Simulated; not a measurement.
Start from Bi in the A7 type structure (space group R-3m, No. 166; layered).

```xyz
2
Lattice="2.2603 1.3050 4.0094 -2.2603 1.3050 4.0094 0.0000 -2.6099 4.0094" Properties=species:S:1:pos:R:3 pbc="T T T"
Bi     0.0000     0.0000     2.8111
Bi     0.0000     0.0000     9.2172
```

Method: r2SCAN+rVV10, PAW, cutoff 500 eV, without spin-orbit coupling.

One change was made to it. Results:

```csv
quantity,base,after
shortest interatomic distance,3.068 Å,2.722 Å
density,9.78 g/cm³,18.84 g/cm³
band gap,zero,zero
```

### Question
Name the change that was made.
A) Bi → Pb
B) Bi → As
C) Bi → W

### Answer
C, Bi → W. For comparison, the shortest interatomic distance in the other runs: Bi → Pb gives 3.209 Å; Bi → As gives 2.517 Å.

Spin-orbit coupling, missing from the scalar runs, can matter with Bi. Stability against distortions was not tested. As relaxed here, W is a hypothetical phase, not in the database extracts checked. The final runs are not spin-polarised. W and Pb changed shape or symmetry markedly on relaxing and may have left the parent's structure type. This is not the structure that Pb has at room temperature and ambient pressure.
